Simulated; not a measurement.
## H on graphene, one in a 3x3 cell, started at the site 'hollow C'

Computed with PBE (plane waves to 420 eV, PAW).

Model: 19-atom slab, 4x4x1 mesh, Fermi-Dirac 0.05 eV, dipole correction, 1 atoms held, the rest relaxed; held to the part of the start's symmetry that mesh and held atoms allow; spin-polarised, no spin-orbit, no U, no dispersion correction. At the end it is bonded to C. In PBE it is, or lies within 0.03 eV of, the lowest of the starts that converged.

* **adsorption energy against ½ H2(g)**: 1.47 eV
* **work function of the top face**: 3.88 eV
* **change of the work function**: -0.36 eV
* **change of the step from the bottom to the top vacuum level, against the clean slab**: -0.39 eV
* **energy released by relaxation**: 1.99 eV
* **height of the binding atom over the mean of the host atoms within 0.3 Å of the top one**: 1.128 Å
* **magnetic moment of the cell**: 1.01 μB
* **nearest host atoms of the binding atom**: C at 1.13 Å, C at 2.07 Å, C at 2.07 Å
* **largest move of a host atom**: 0.41 Å
* **note**: the adsorbate left its starting site by 0.7 Å
* **cost**: around 11 core-minutes (rough)

A negative adsorption energy means that the adsorbate is more stable on the surface than in its reference.
